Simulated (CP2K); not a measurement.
Worked example: self-consistent single point of CdF2 (P1, 3 atoms in the cell) in CP2K.

Method of the run: CP2K 2026.2 with PBEsol, GPW, DZVP-MOLOPT-PBE-GTH basis, GTH-PBE potentials (POTENTIAL_UZH).

The change in words: atoms moved at random. Reference geometry:
```
CELL_PARAMETERS angstrom
      3.84775     0.00000     0.00000
      1.92388     3.33225     0.00000
      1.92388     1.11075     3.14168
ATOMIC_POSITIONS crystal
  Cd 0.00000 0.00000 0.00000
  F  0.25000 0.25000 0.25000
  F  0.75000 0.75000 0.75000
```

Reference input (self-consistent single point, DFT PBEsol, GPW, DZVP-MOLOPT-PBE-GTH basis, GTH-PBE potentials (POTENTIAL_UZH)): CUTOFF = 550 Ry; REL_CUTOFF = 60 Ry; SMEAR/METHOD = FERMI_DIRAC; ELECTRONIC_TEMPERATURE = 232.09 K; KPOINTS/SCHEME = MONKHORST-PACK 7 7 7; XC_FUNCTIONAL = PBE:PBESOL; Cd/BASIS_SET = DZVP-MOLOPT-PBE-GTH-q12; Cd/POTENTIAL = GTH-PBE-q12; F/BASIS_SET = DZVP-MOLOPT-PBE-GTH-q7; F/POTENTIAL = GTH-PBE-q7; METHOD = GPW; EPS_DEFAULT = 1e-10. This run's input differs from it in these lines:

```diff
@@ -73,5 +73,5 @@
       SCALED
-      Cd       0.00000000     0.00000000     0.00000000
-      F        0.25000000     0.25000000     0.25000000
-      F        0.75000000     0.75000000     0.75000000
+      Cd       0.00217800     0.00590500    -0.00881300
+      F        0.24124000     0.25610300     0.25452300
+      F        0.75658300     0.73799200     0.75429100
     &END COORD
```

Output, abridged:

```
 SCF WAVEFUNCTION OPTIMIZATION

  Step     Update method      Time    Convergence         Total energy    Change
     1 NoMix/Diag. 0.20E+00      -     1.61908791       -94.3810546203 -9.44E+01
     2 Broy./Diag. 0.20E+00      -     0.02990679       -91.5304315840  2.85E+00
     3 Broy./Diag. 0.20E+00      -     0.06637639       -93.2389647903 -1.71E+00
     4 Broy./Diag. 0.20E+00      -     0.01861848       -94.5680178284 -1.33E+00
     5 Broy./Diag. 0.20E+00      -     0.02940100       -94.1169983619  4.51E-01
     6 Broy./Diag. 0.20E+00      -     0.00334591       -94.4155116366 -2.99E-01
   [... 7 lines left out ...]
    14 Broy./Diag. 0.20E+00      -     0.00000888       -94.3931723234 -2.64E-04
    15 Broy./Diag. 0.20E+00      -     0.00000205       -94.3931665135  5.81E-06
    16 Broy./Diag. 0.20E+00      -     0.00000202       -94.3931851596 -1.86E-05
    17 Broy./Diag. 0.20E+00      -     0.00000013       -94.3931814528  3.71E-06
  *** SCF run converged in    17 steps ***

  Overlap energy of the core charge distribution:               0.00000000000970
  Self energy of the core charge distribution:               -202.56408383565596
  Core Hamiltonian energy:                                     60.39235543886534
  Hartree energy:                                              63.53598441721443
  Exchange-correlation energy:                                -15.75743747322564
  Electronic entropic energy:                                  -0.00000000000000
  Fermi energy:                                                 0.11522484193166

  Total energy:                                               -94.39318145279215
  Total energy (extrapolated to T->0):                        -94.39318145279215

                     Mulliken Population Analysis

   [... lines left out ...]

 STRESS| Analytical stress tensor [bar]
 STRESS|                        x                   y                   z
 STRESS|      x       -1.82721237827E+04   1.14685221280E+03   1.21090962655E+03
 STRESS|      y        1.14685221280E+03  -1.13414099078E+04  -1.91677094399E+03
 STRESS|      z        1.21090962655E+03  -1.91677094399E+03  -1.31836776644E+04
 STRESS| 1/3 Trace                                            -1.42657371183E+04
```

The run converged in 17 iterations. Against the reference run the free energy goes up by 5.8 meV/atom, the pressure goes from -1.57 to -1.43 GPa, the largest force goes from 0.000 to 0.247 eV/Å and the gap on the mesh goes from 2.798 to 2.779 eV.

The starting cell comes from a database of computed structures (which also holds hypothetical and non-ambient phases and stackings), without a prior relaxation at this level. Its lattice was rescaled by a random factor within 2.5 % of one. For this run, on top of that: atoms moved at random. Values carry the incompleteness of an atom-centred basis. The potentials were made for another functional than the one used.
